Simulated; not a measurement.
Starting geometry of a relaxation of a model of amorphous Zr₄₀O₇₈, as a machine-learned potential (CHGNet) left it. It is a model cell: composition and starting density were chosen by hand, and all elements were melted together. Formal charges leave 4 electrons over.

```yaml
crystal:
  lattice:
    - [11.25986, 0.00000, 0.00000]
    - [0.00000, 11.25986, 0.00000]
    - [0.00000, 0.00000, 11.25986]
  atoms:
    - { symbol: Zr, position: [0.76890, 0.20996, 0.63201] }
    - { symbol: Zr, position: [0.96416, 0.64091, 0.98294] }
    - { symbol: Zr, position: [0.17324, 0.56190, 0.30958] }
    - { symbol: Zr, position: [0.84112, 0.14694, 0.34073] }
    - { symbol: Zr, position: [0.22243, 0.45079, 0.80232] }
    - { symbol: Zr, position: [0.99573, 0.43875, 0.54074] }
    - { symbol: Zr, position: [0.58975, 0.91130, 0.32323] }
    - { symbol: Zr, position: [0.46838, 0.13377, 0.44779] }
    - { symbol: Zr, position: [0.44384, 0.68657, 0.74011] }
    - { symbol: Zr, position: [0.45605, 0.25385, 0.69350] }
    - { symbol: Zr, position: [0.26891, 0.16648, 0.90491] }
    - { symbol: Zr, position: [0.68209, 0.40214, 0.40265] }
    - { symbol: Zr, position: [0.48666, 0.38115, 0.95522] }
    - { symbol: Zr, position: [0.00381, 0.13601, 0.03884] }
    - { symbol: Zr, position: [0.85277, 0.68864, 0.67223] }
    - { symbol: Zr, position: [0.34243, 0.07593, 0.17948] }
    - { symbol: Zr, position: [0.37508, 0.48008, 0.48570] }
    - { symbol: Zr, position: [0.48305, 0.90997, 0.98815] }
    - { symbol: Zr, position: [0.11049, 0.17881, 0.66942] }
    - { symbol: Zr, position: [0.04717, 0.87400, 0.26212] }
    - { symbol: Zr, position: [0.18287, 0.67525, 0.58136] }
    - { symbol: Zr, position: [0.68388, 0.70116, 0.93732] }
    - { symbol: Zr, position: [0.94897, 0.35436, 0.83430] }
    - { symbol: Zr, position: [0.16437, 0.86301, 0.85885] }
    - { symbol: Zr, position: [0.50545, 0.58006, 0.24162] }
    - { symbol: Zr, position: [0.30311, 0.94132, 0.60472] }
    - { symbol: Zr, position: [0.80700, 0.89487, 0.12466] }
    - { symbol: Zr, position: [0.84536, 0.67564, 0.34654] }
    - { symbol: Zr, position: [0.28395, 0.64969, 0.02873] }
    - { symbol: Zr, position: [0.13310, 0.17178, 0.36734] }
    - { symbol: Zr, position: [0.33189, 0.81478, 0.31077] }
    - { symbol: Zr, position: [0.97890, 0.94349, 0.53585] }
    - { symbol: Zr, position: [0.60883, 0.20228, 0.18162] }
    - { symbol: Zr, position: [0.66289, 0.13085, 0.89389] }
    - { symbol: Zr, position: [0.64223, 0.93546, 0.66964] }
    - { symbol: Zr, position: [0.69155, 0.46894, 0.74859] }
    - { symbol: Zr, position: [0.27440, 0.36283, 0.14637] }
    - { symbol: Zr, position: [0.72171, 0.45335, 0.10190] }
    - { symbol: Zr, position: [0.89315, 0.93431, 0.83250] }
    - { symbol: Zr, position: [0.94534, 0.39058, 0.23805] }
    - { symbol: O, position: [0.32498, 0.55336, 0.65199] }
    - { symbol: O, position: [0.51209, 0.75109, 0.33974] }
    - { symbol: O, position: [0.73462, 0.81247, 0.78760] }
    - { symbol: O, position: [0.17771, 0.52509, 0.12378] }
    - { symbol: O, position: [0.51149, 0.73898, 0.89985] }
    - { symbol: O, position: [0.37478, 0.68844, 0.17735] }
    - { symbol: O, position: [0.54174, 0.52458, 0.42421] }
    - { symbol: O, position: [0.41443, 0.49174, 0.08222] }
    - { symbol: O, position: [0.93741, 0.24078, 0.68522] }
    - { symbol: O, position: [0.87005, 0.33659, 0.42229] }
    - { symbol: O, position: [0.09019, 0.39199, 0.69436] }
    - { symbol: O, position: [0.39903, 0.09588, 0.61076] }
    - { symbol: O, position: [0.78085, 0.50901, 0.28529] }
    - { symbol: O, position: [0.67215, 0.36586, 0.58815] }
    - { symbol: O, position: [0.27385, 0.27172, 0.73463] }
    - { symbol: O, position: [0.42723, 0.31005, 0.51525] }
    - { symbol: O, position: [0.96530, 0.80034, 0.40827] }
    - { symbol: O, position: [0.56772, 0.98040, 0.83919] }
    - { symbol: O, position: [0.64441, 0.22117, 0.38924] }
    - { symbol: O, position: [0.33474, 0.58368, 0.86904] }
    - { symbol: O, position: [0.58703, 0.39981, 0.23068] }
    - { symbol: O, position: [0.98734, 0.20274, 0.23485] }
    - { symbol: O, position: [0.38089, 0.94697, 0.43264] }
    - { symbol: O, position: [0.47563, 0.84836, 0.65735] }
    - { symbol: O, position: [0.64211, 0.61684, 0.12366] }
    - { symbol: O, position: [0.92396, 0.29240, 0.00681] }
    - { symbol: O, position: [0.31298, 0.82299, 0.95867] }
    - { symbol: O, position: [0.82573, 0.60300, 0.84892] }
    - { symbol: O, position: [0.16719, 0.73732, 0.25584] }
    - { symbol: O, position: [0.18974, 0.18595, 0.08694] }
    - { symbol: O, position: [0.06246, 0.50048, 0.88880] }
    - { symbol: O, position: [0.99952, 0.78431, 0.78231] }
    - { symbol: O, position: [0.60448, 0.14841, 0.69020] }
    - { symbol: O, position: [0.85664, 0.79715, 0.97243] }
    - { symbol: O, position: [0.86784, 0.46677, 0.68072] }
    - { symbol: O, position: [0.34434, 0.03724, 0.00168] }
    - { symbol: O, position: [0.96520, 0.98741, 0.14697] }
    - { symbol: O, position: [0.01078, 0.01458, 0.69928] }
    - { symbol: O, position: [0.05198, 0.98350, 0.93322] }
    - { symbol: O, position: [0.29922, 0.66617, 0.43118] }
    - { symbol: O, position: [0.15121, 0.84799, 0.53177] }
    - { symbol: O, position: [0.92987, 0.74857, 0.17668] }
    - { symbol: O, position: [0.08643, 0.21351, 0.86572] }
    - { symbol: O, position: [0.01561, 0.62295, 0.60305] }
    - { symbol: O, position: [0.84236, 0.09235, 0.51269] }
    - { symbol: O, position: [0.82717, 0.86243, 0.60163] }
    - { symbol: O, position: [0.90137, 0.50756, 0.09519] }
    - { symbol: O, position: [0.21034, 0.97027, 0.25377] }
    - { symbol: O, position: [0.00077, 0.03037, 0.37174] }
    - { symbol: O, position: [0.77571, 0.05100, 0.75153] }
    - { symbol: O, position: [0.43619, 0.90936, 0.17900] }
    - { symbol: O, position: [0.26581, 0.77918, 0.71572] }
    - { symbol: O, position: [0.75635, 0.29436, 0.81247] }
    - { symbol: O, position: [0.50698, 0.41190, 0.77217] }
    - { symbol: O, position: [0.82184, 0.04818, 0.97644] }
    - { symbol: O, position: [0.34187, 0.46620, 0.30177] }
    - { symbol: O, position: [0.45866, 0.20968, 0.87608] }
    - { symbol: O, position: [0.74180, 0.81917, 0.29004] }
    - { symbol: O, position: [0.64650, 0.84498, 0.05222] }
    - { symbol: O, position: [0.08331, 0.27392, 0.50230] }
    - { symbol: O, position: [0.73149, 0.04438, 0.23911] }
    - { symbol: O, position: [0.63830, 0.50574, 0.93238] }
    - { symbol: O, position: [0.16998, 0.07216, 0.53166] }
    - { symbol: O, position: [0.79227, 0.62876, 0.50983] }
    - { symbol: O, position: [0.64078, 0.29630, 0.01862] }
    - { symbol: O, position: [0.17682, 0.49524, 0.48883] }
    - { symbol: O, position: [0.11880, 0.72721, 0.98645] }
    - { symbol: O, position: [0.99446, 0.53784, 0.35250] }
    - { symbol: O, position: [0.60559, 0.98781, 0.48782] }
    - { symbol: O, position: [0.13319, 0.36048, 0.27374] }
    - { symbol: O, position: [0.28618, 0.35605, 0.95050] }
    - { symbol: O, position: [0.58203, 0.07658, 0.04873] }
    - { symbol: O, position: [0.78093, 0.29004, 0.21191] }
    - { symbol: O, position: [0.50539, 0.08185, 0.27739] }
    - { symbol: O, position: [0.42271, 0.25107, 0.12841] }
    - { symbol: O, position: [0.61117, 0.62457, 0.70290] }
    - { symbol: O, position: [0.31092, 0.18231, 0.34005] }
    - { symbol: O, position: [0.24047, 0.02486, 0.77298] }
```

Level of theory: PBE, scalar-relativistic without spin-orbit coupling (plane waves to 420 eV, PAW). Sampling: the zone centre alone; Fermi-Dirac width 0.02 eV; no spin polarisation. The cell may change its volume and shape.

Neighbours within Zr-Zr 3.41 Å, Zr-O 2.78 Å, O-O 1.58 Å count as bonded. Two cations that share two anions don't count as bonded, nor two that share one unless they lie closer than Zr-Zr 3.32 Å.

Task: What does the relaxation do?

Result: The energy falls by 25 meV/atom in 38 steps, and the largest force component goes from 0.90 to 0.024 eV/Å. The calculation finished and met its thresholds. The volume changes by +1.1 %, to 1443.0 Å³ (the energy change holds a step of up to some meV/atom where a fresh plane-wave basis is taken at the new cell). Stress components of up to 0.1 GPa stay. Mean coordination at one set of cut-offs (metal atoms count anions alone where O, N, F or Cl are present): Zr 6.80 to 6.85, O 3.49 to 3.51. A later run seeded with moments lost them.

Task: How do the atoms move (Å, apart from the cell's own change and a common shift)?

Result: 
```json
[
 {"atom": "O93", "dx": "-0.83", "dy": "-0.17", "dz": "-0.30"},
 {"atom": "Zr38", "dx": "0.52", "dy": "-0.30", "dz": "-0.64"},
 {"atom": "O73", "dx": "0.07", "dy": "-0.16", "dz": "-0.79"},
 {"atom": "O117", "dx": "-0.34", "dy": "0.33", "dz": "-0.55"},
 {"atom": "Zr8", "dx": "0.43", "dy": "-0.27", "dz": "0.23"},
 {"atom": "Zr2", "dx": "-0.08", "dy": "-0.31", "dz": "-0.33"},
 {"atom": "O75", "dx": "-0.08", "dy": "-0.44", "dz": "-0.01"},
 {"atom": "O68", "dx": "-0.19", "dy": "0.07", "dz": "-0.36"},
 {"atom": "O61", "dx": "-0.25", "dy": "-0.17", "dz": "0.23"},
 {"atom": "O53", "dx": "-0.08", "dy": "0.18", "dz": "0.32"},
 {"atom": "Zr40", "dx": "-0.20", "dy": "0.20", "dz": "0.25"},
 {"atom": "O87", "dx": "0.35", "dy": "-0.01", "dz": "0.15"},
 {"atom": "O49", "dx": "0.01", "dy": "-0.21", "dz": "0.31"},
 {"atom": "O94", "dx": "-0.36", "dy": "0.06", "dz": "0.04"},
 {"atom": "O66", "dx": "-0.26", "dy": "-0.20", "dz": "-0.15"},
 {"atom": "O50", "dx": "-0.14", "dy": "0.09", "dz": "0.31"},
 {"atom": "O109", "dx": "0.13", "dy": "-0.29", "dz": "-0.14"},
 {"atom": "Zr10", "dx": "0.34", "dy": "0.06", "dz": "-0.03"},
 {"atom": "O82", "dx": "0.05", "dy": "0.21", "dz": "0.26"},
 {"atom": "O86", "dx": "0.14", "dy": "0.25", "dz": "0.17"},
 {"atom": "O65", "dx": "0.09", "dy": "-0.29", "dz": "-0.08"},
 {"atom": "O104", "dx": "0.11", "dy": "0.20", "dz": "0.20"},
 {"atom": "O74", "dx": "-0.03", "dy": "-0.25", "dz": "0.13"},
 {"atom": "Zr5", "dx": "0.24", "dy": "-0.10", "dz": "-0.11"},
 {"atom": "O62", "dx": "-0.10", "dy": "0.20", "dz": "0.16"},
 {"atom": "Zr15", "dx": "0.14", "dy": "0.24", "dz": "0.03"},
 {"atom": "Zr1", "dx": "0.15", "dy": "0.21", "dz": "-0.05"},
 {"atom": "O114", "dx": "-0.13", "dy": "0.18", "dz": "0.13"},
 {"atom": "Zr22", "dx": "0.06", "dy": "-0.15", "dz": "0.20"},
 {"atom": "O54", "dx": "-0.25", "dy": "0.07", "dz": "0.00"},
 {"atom": "Zr30", "dx": "-0.12", "dy": "0.23", "dz": "0.00"},
 {"atom": "O110", "dx": "-0.16", "dy": "0.17", "dz": "0.07"},
 {"atom": "O116", "dx": "-0.23", "dy": "-0.05", "dz": "-0.09"},
 {"atom": "O108", "dx": "-0.03", "dy": "0.16", "dz": "0.19"},
 {"atom": "O95", "dx": "-0.09", "dy": "-0.22", "dz": "-0.04"},
 {"atom": "O71", "dx": "0.17", "dy": "-0.10", "dz": "-0.12"},
 {"atom": "O57", "dx": "-0.04", "dy": "0.19", "dz": "0.13"},
 {"atom": "Zr32", "dx": "0.14", "dy": "0.17", "dz": "-0.01"},
 {"atom": "Zr25", "dx": "0.05", "dy": "-0.11", "dz": "-0.17"},
 {"atom": "Zr7", "dx": "-0.05", "dy": "-0.07", "dz": "-0.18"},
 {"atom": "O102", "dx": "-0.02", "dy": "-0.13", "dz": "-0.13"},
 {"atom": "O113", "dx": "-0.05", "dy": "0.18", "dz": "0.05"},
 {"atom": "Zr28", "dx": "0.00", "dy": "0.12", "dz": "0.14"},
 {"atom": "O55", "dx": "0.17", "dy": "-0.05", "dz": "-0.04"},
 {"atom": "O59", "dx": "0.15", "dy": "-0.09", "dz": "0.04"},
 {"atom": "O64", "dx": "0.02", "dy": "0.11", "dz": "0.15"},
 {"atom": "O42", "dx": "-0.01", "dy": "-0.05", "dz": "-0.17"},
 {"atom": "O84", "dx": "0.09", "dy": "-0.04", "dz": "0.15"},
 {"atom": "O115", "dx": "0.02", "dy": "0.02", "dz": "-0.18"},
 {"atom": "O90", "dx": "-0.10", "dy": "0.14", "dz": "0.02"},
 {"atom": "Zr34", "dx": "-0.02", "dy": "-0.06", "dz": "0.16"},
 {"atom": "O99", "dx": "-0.03", "dy": "-0.07", "dz": "0.15"},
 {"atom": "Zr9", "dx": "-0.02", "dy": "0.08", "dz": "0.14"},
 {"atom": "O112", "dx": "-0.07", "dy": "-0.07", "dz": "0.13"},
 {"atom": "O97", "dx": "0.10", "dy": "-0.09", "dz": "-0.09"},
 {"atom": "Zr12", "dx": "-0.16", "dy": "-0.01", "dz": "-0.01"},
 {"atom": "Zr33", "dx": "-0.04", "dy": "0.13", "dz": "0.09"},
 {"atom": "Zr23", "dx": "0.15", "dy": "0.01", "dz": "-0.02"},
 {"atom": "O107", "dx": "-0.01", "dy": "-0.14", "dz": "-0.05"},
 {"atom": "O47", "dx": "-0.11", "dy": "0.06", "dz": "-0.08"},
 {"atom": "O43", "dx": "0.01", "dy": "0.13", "dz": "0.05"},
 {"atom": "O85", "dx": "0.09", "dy": "0.11", "dz": "0.01"},
 {"atom": "O100", "dx": "-0.10", "dy": "0.05", "dz": "0.09"},
 {"atom": "O44", "dx": "0.12", "dy": "0.01", "dz": "0.07"},
 {"atom": "O60", "dx": "-0.13", "dy": "0.04", "dz": "-0.03"},
 {"atom": "O89", "dx": "0.09", "dy": "0.10", "dz": "-0.02"},
 {"atom": "O51", "dx": "0.11", "dy": "-0.07", "dz": "-0.02"},
 {"atom": "Zr11", "dx": "0.13", "dy": "-0.02", "dz": "-0.04"},
 {"atom": "O83", "dx": "0.12", "dy": "-0.04", "dz": "0.05"},
 {"atom": "O77", "dx": "-0.03", "dy": "0.12", "dz": "0.06"},
 {"atom": "O63", "dx": "0.08", "dy": "-0.08", "dz": "0.06"},
 {"atom": "O105", "dx": "0.02", "dy": "-0.12", "dz": "0.00"},
 {"atom": "Zr20", "dx": "0.02", "dy": "0.10", "dz": "0.07"},
 {"atom": "O81", "dx": "0.09", "dy": "0.04", "dz": "-0.07"},
 {"atom": "O70", "dx": "-0.09", "dy": "-0.06", "dz": "-0.06"},
 {"atom": "O79", "dx": "-0.10", "dy": "-0.07", "dz": "0.00"},
 {"atom": "Zr39", "dx": "-0.06", "dy": "0.06", "dz": "-0.08"},
 {"atom": "Zr27", "dx": "0.07", "dy": "-0.08", "dz": "-0.06"},
 {"atom": "O45", "dx": "0.04", "dy": "-0.05", "dz": "0.10"},
 {"atom": "Zr37", "dx": "0.02", "dy": "-0.03", "dz": "0.11"},
 {"atom": "Zr35", "dx": "0.07", "dy": "0.08", "dz": "0.05"},
 {"atom": "Zr24", "dx": "-0.06", "dy": "-0.08", "dz": "0.05"},
 {"atom": "Zr14", "dx": "0.08", "dy": "-0.02", "dz": "-0.07"},
 {"atom": "Zr36", "dx": "-0.07", "dy": "0.06", "dz": "-0.05"},
 {"atom": "O88", "dx": "0.09", "dy": "-0.03", "dz": "0.02"},
 {"atom": "Zr17", "dx": "-0.01", "dy": "-0.07", "dz": "-0.06"},
 {"atom": "Zr4", "dx": "-0.09", "dy": "-0.02", "dz": "-0.03"},
 {"atom": "O91", "dx": "0.02", "dy": "0.07", "dz": "0.06"},
 {"atom": "O92", "dx": "-0.08", "dy": "0.02", "dz": "-0.05"},
 {"atom": "O69", "dx": "-0.03", "dy": "0.05", "dz": "0.07"},
 {"atom": "Zr19", "dx": "0.06", "dy": "0.02", "dz": "0.06"},
 {"atom": "O41", "dx": "-0.01", "dy": "0.04", "dz": "-0.08"},
 {"atom": "O56", "dx": "0.09", "dy": "-0.01", "dz": "0.00"},
 {"atom": "O78", "dx": "0.08", "dy": "-0.04", "dz": "0.02"},
 {"atom": "Zr18", "dx": "0.05", "dy": "-0.05", "dz": "0.06"},
 {"atom": "O58", "dx": "-0.03", "dy": "0.06", "dz": "0.06"},
 {"atom": "Zr13", "dx": "0.02", "dy": "-0.08", "dz": "0.00"},
 {"atom": "O111", "dx": "0.06", "dy": "-0.04", "dz": "-0.02"},
 {"atom": "Zr26", "dx": "0.01", "dy": "0.07", "dz": "0.02"},
 {"atom": "O103", "dx": "0.00", "dy": "0.08", "dz": "0.01"},
 {"atom": "O98", "dx": "-0.05", "dy": "-0.04", "dz": "-0.05"},
 {"atom": "Zr21", "dx": "0.06", "dy": "0.02", "dz": "-0.05"},
 {"atom": "Zr6", "dx": "0.01", "dy": "0.06", "dz": "0.04"},
 {"atom": "O72", "dx": "-0.02", "dy": "0.00", "dz": "0.07"},
 {"atom": "O96", "dx": "-0.06", "dy": "-0.02", "dz": "0.02"},
 {"atom": "Zr16", "dx": "0.03", "dy": "0.05", "dz": "-0.04"},
 {"atom": "O48", "dx": "0.03", "dy": "-0.04", "dz": "-0.04"},
 {"atom": "O67", "dx": "0.00", "dy": "0.02", "dz": "-0.05"},
 {"atom": "O76", "dx": "0.04", "dy": "-0.02", "dz": "0.04"},
 {"atom": "O80", "dx": "0.00", "dy": "0.00", "dz": "-0.05"},
 {"atom": "O46", "dx": "-0.01", "dy": "0.00", "dz": "-0.04"},
 {"atom": "O52", "dx": "0.01", "dy": "0.04", "dz": "0.01"},
 {"atom": "O101", "dx": "-0.02", "dy": "0.03", "dz": "-0.03"},
 {"atom": "O118", "dx": "0.01", "dy": "0.01", "dz": "0.04"},
 {"atom": "Zr31", "dx": "-0.02", "dy": "-0.01", "dz": "-0.02"},
 {"atom": "O106", "dx": "-0.01", "dy": "0.02", "dz": "-0.01"},
 {"atom": "Zr29", "dx": "0.01", "dy": "0.00", "dz": "-0.02"},
 {"atom": "Zr3", "dx": "-0.01", "dy": "0.01", "dz": "-0.01"}
]
```
